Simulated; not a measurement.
Results of r²SCAN+rVV10 (PAW) for antifluorite Na₂Te.

Numerical settings: plane-wave cutoff 560 eV, 8×8×8 k mesh, Fermi–Dirac smearing 0.01 eV, scalar-relativistic PAW data made under PBE.

Cell (relaxed at this level):

```
CELL_PARAMETERS angstrom
      0.00000     3.61971     3.61971
      3.61971     0.00000     3.61971
      3.61971     3.61971     0.00000
ATOMIC_POSITIONS crystal
  Na 0.25000 0.25000 0.25000
  Na 0.75000 0.75000 0.75000
  Te 0.00000 0.00000 0.00000
```

Question: Give the computed band gap.

Answer: 
* **band gap**: 2.64 eV (on the SCF k mesh)

Spin–orbit coupling is not included; with these elements it can move the gap by several tenths of an eV or more.

Computed values are for the static lattice.

Cost on a shared machine: roughly 80 core-seconds.

The program is a quantum-chemistry and plane-wave code.
